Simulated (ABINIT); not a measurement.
Input and output of a self-consistent single point for BeO (P6_3mc, 8 atoms in the cell) (ABINIT)

Level of theory: PBE, norm-conserving pseudopotentials (PseudoDojo nc-sr-05 PBE standard) (plane waves; ABINIT).

Input as run:

```
# BeO, PseudoDojo nc-sr-05 PBE standard
pp_dirpath "./"
pseudos "Be.upf, O.upf"
acell 3*1.0
rprim
         5.1349742881    0.0000003094    0.0000000000
        -2.5674874120    4.4470180266    0.0000000000
         0.0000000000    0.0000000000   16.8105897546
natom 8
ntypat 2
znucl 4 8
typat 1 1 1 1 2 2 2 2
xred
         0.0000000000    0.0000000000    0.0000000000
         0.0000000000    0.0000000000    0.5000000000
         0.6666666667    0.3333333333    0.7501800000
         0.3333333333    0.6666666667    0.2501800000
         0.0000000000    0.0000000000    0.8121600000
         0.0000000000    0.0000000000    0.3121600000
         0.6666666667    0.3333333333    0.5632900000
         0.3333333333    0.6666666667    0.0632900000
ecut 44
occopt 7
tsmear 0.2 eV
nband 27
kptopt 1
ngkpt 14 14 4
nshiftk 1
shiftk 0 0 0
nstep 60
tolvrs 1.0e-10
prtwf 0
prtden 0
prtvol 1
enunit 2
```

The program printed (abridged):

```
 Symmetries : space group P6_3 m c (#186); Bravais hP (primitive hexag.)

 -outvars: echo values of preprocessed input variables --------
            acell      1.0000000000E+00  1.0000000000E+00  1.0000000000E+00 Bohr
             ecut      4.40000000E+01 Hartree
           enunit           2
              ixc     -101130
         kptrlatt       14    0    0      0   14    0      0    0    4
          kptrlen      6.72423590E+01
            natom           8
            nband          27
            ngfft          32      32     108
             nkpt          72
            nstep          60
             nsym          12
           ntypat           2
           occopt           7
            rprim      5.1349742881E+00  3.0940000000E-07  0.0000000000E+00
                      -2.5674874120E+00  4.4470180266E+00  0.0000000000E+00
                       0.0000000000E+00  0.0000000000E+00  1.6810589755E+01
          spgroup         186
           tolvrs      1.00000000E-10
           tsmear      7.34986508E-03 Hartree
            typat      1  1  1  1  2  2  2  2
             xred      0.0000000000E+00  0.0000000000E+00 -2.7755575616E-17
                       0.0000000000E+00  0.0000000000E+00  5.0000000000E-01
                       6.6666666667E-01  3.3333333333E-01  7.5018000000E-01
                       3.3333333333E-01  6.6666666667E-01  2.5018000000E-01
                       0.0000000000E+00  0.0000000000E+00  8.1216000000E-01
                       0.0000000000E+00  0.0000000000E+00  3.1216000000E-01
                       6.6666666667E-01  3.3333333333E-01  5.6329000000E-01
                       3.3333333333E-01  6.6666666667E-01  6.3290000000E-02
            znucl        4.00000    8.00000

== DATASET  1 ==================================================================

 Real(R)+Recip(G) space primitive vectors, cartesian coordinates (Bohr,Bohr^-1):
 R(1)=  5.1349743  0.0000003  0.0000000  G(1)=  0.1947429  0.1124349  0.0000000
 R(2)= -2.5674874  4.4470180  0.0000000  G(2)= -0.0000000  0.2248698  0.0000000
 R(3)=  0.0000000  0.0000000 16.8105898  G(3)=  0.0000000  0.0000000  0.0594863
 Unit cell volume ucvol=  3.8387526E+02 bohr^3
 Angles (23,13,12)=  9.00000000E+01  9.00000000E+01  1.20000000E+02 degrees

 getcut: wavevector=  0.0000  0.0000  0.0000  ngfft=  32  32 108
         ecut(hartree)=     44.000   => boxcut(ratio)=   2.08699

12 -101130 1 -1 1358                          pspcod,pspxc,lmax,lloc,mmax
     nproj     2     2     0

12 -101130 2 -1 936                           pspcod,pspxc,lmax,lloc,mmax
     nproj     2     2     1

   1.48692148E+03                                ecore*ucvol(ha*bohr**3)

 newkpt: prtvol=0 or 1, do not print more k-points.
_setup2: Arith. and geom. avg. npw (full set) are    5350.764    5350.751

--- !BeginCycle
solver: {iscf: 7, nstep: 60, nline: 4, wfoptalg: 0, }
tolerances: {tolvrs: 1.00E-10, }
...

     iter   Etot(hartree)      deltaE(h)  residm     vres2
 ETOT  1  -122.11663195206    -1.221E+02 1.121E-01 7.975E+02
 ETOT  2  -122.20475353362    -8.812E-02 1.558E-02 8.122E+02
 ETOT  3  -122.45717750770    -2.524E-01 2.806E-02 1.017E+00
 ETOT  4  -122.45771496560    -5.375E-04 1.668E-03 1.269E-02
 ETOT  5  -122.45771535967    -3.941E-07 2.049E-03 3.831E-03
 ETOT  6  -122.45771572961    -3.699E-07 1.564E-03 1.458E-03
 ETOT  7  -122.45771597426    -2.446E-07 9.796E-04 3.209E-06
 ETOT  8  -122.45771597490    -6.393E-10 1.163E-03 6.065E-08
 ETOT  9  -122.45771597491    -8.328E-12 4.863E-04 3.740E-09
 ETOT 10  -122.45771597491    -2.160E-12 4.332E-04 5.118E-10
 ETOT 11  -122.45771597491     5.087E-12 3.069E-04 5.451E-11

 At SCF step   11       vres2   =  5.45E-11 < tolvrs=  1.00E-10 =>converged.

 Cartesian components of stress tensor (hartree/bohr^3)
  sigma(1 1)=  9.45912017E-05  sigma(3 2)=  0.00000000E+00
  sigma(2 2)=  9.45912016E-05  sigma(3 1)=  0.00000000E+00
  sigma(3 3)=  1.51428788E-04  sigma(2 1)=  3.98540015E-15

 ----iterations are completed or convergence reached----

 reduced coordinates (array xred) for    8 atoms
       0.000000000000      0.000000000000     -0.000000000000
       0.000000000000      0.000000000000      0.500000000000
       0.666666666667      0.333333333333      0.750180000000
       0.333333333333      0.666666666667      0.250180000000
       0.000000000000      0.000000000000      0.812160000000
       0.000000000000      0.000000000000      0.312160000000
       0.666666666667      0.333333333333      0.563290000000
       0.333333333333      0.666666666667      0.063290000000
 cartesian forces (eV/Angstrom) at end:
    1      0.00000000000000     0.00000000000000     0.15326877983917
    2      0.00000000000000     0.00000000000000     0.15326877983917
    3      0.00000000000000     0.00000000000000    -0.04805174901593
    4      0.00000000000000     0.00000000000000    -0.04805174901593
    5      0.00000000000000     0.00000000000000     0.11163323567605
    6      0.00000000000000     0.00000000000000     0.11163323567605
    7      0.00000000000000    -0.00000000000000    -0.21685026649929
    8     -0.00000000000000    -0.00000000000000    -0.21685026649929
 frms,max,avg= 8.4304165E-02 2.1685027E-01   0.000E+00  0.000E+00 -1.812E-03 e/A
 length scales=  1.000000000000  1.000000000000  1.000000000000 bohr
              =  0.529177208590  0.529177208590  0.529177208590 angstroms
 Fermi (or HOMO) energy (hartree) =   0.19968   Average Vxc (hartree)=  -0.42065
 Eigenvalues (hartree) for nkpt=  72  k points:
 kpt#   1, nband= 27, wtk=  0.00128, kpt=  0.0000  0.0000  0.0000 (reduced coord)
  -3.43061   -3.43061   -3.42979   -3.42979   -0.55552   -0.53006   -0.52726   -0.49404
  -0.09999   -0.00229    0.00037    0.08838    0.08838    0.10191    0.10191    0.10554
   0.10554    0.11883    0.12061    0.12061    0.38930    0.46480    0.47574    0.54430
   0.64195    0.64611    0.64969
      occupation numbers for kpt#   1
   2.00000    2.00000    2.00000    2.00000    2.00000    2.00000    2.00000    2.00000
   2.00000    2.00000    2.00000    2.00000    2.00000    2.00000    2.00000    2.00000
   2.00000    2.00000    2.00000    2.00000    0.00000    0.00000    0.00000    0.00000
   0.00000    0.00000    0.00000
 prteigrs : prtvol=0 or 1, do not print more k-points.

 Fermi (or HOMO) energy (eV) =   5.43345   Average Vxc (eV)= -11.44657
 Eigenvalues (   eV  ) for nkpt=  72  k points:
 kpt#   1, nband= 27, wtk=  0.00128, kpt=  0.0000  0.0000  0.0000 (reduced coord)
 -93.35177  -93.35172  -93.32939  -93.32934  -15.11635  -14.42380  -14.34746  -13.44338
  -2.72092   -0.06220    0.01019    2.40500    2.40500    2.77316    2.77316    2.87190
   2.87190    3.23347    3.28185    3.28185   10.59352   12.64795   12.94558   14.81129
  17.46825   17.58151   17.67908
 prteigrs : prtvol=0 or 1, do not print more k-points.

--- !EnergyTerms
comment             : Components of total free energy in Hartree
kinetic             :  7.99622747979181E+01
hartree             :  2.42631418596749E+01
xc                  : -2.68122343272281E+01
Ewald energy        : -7.61493171779009E+01
psp_core            :  3.87344959056583E+00
local_psp           : -8.14669163659307E+01
non_local_psp       : -4.61281143520047E+01
internal            : -1.22457715974906E+02
'-kT*entropy'       : -1.04234063660016E-17
total_energy        : -1.22457715974906E+02
total_energy_eV     : -3.33224391601201E+03
band_energy         : -3.08327145817568E+01
...

-Cartesian components of stress tensor (GPa)         [Pressure= -3.3404E+00 GPa]
- sigma(1 1)=  2.78296877E+00  sigma(3 2)=  0.00000000E+00
- sigma(2 2)=  2.78296876E+00  sigma(3 1)=  0.00000000E+00
- sigma(3 3)=  4.45518802E+00  sigma(2 1)=  1.17254501E-10

 Calculation completed.
```

The run converged in 11 iterations.

The starting cell was generated: these elements placed on a structure prototype, without a prior relaxation; it need not be a known phase or ordering of this composition. Its lattice was rescaled by a random factor within 2.5 % of one. With a pressure of about -3 GPa the cell is away from its equilibrium volume at this level.

Cost on one core of a shared machine: roughly 4 min.
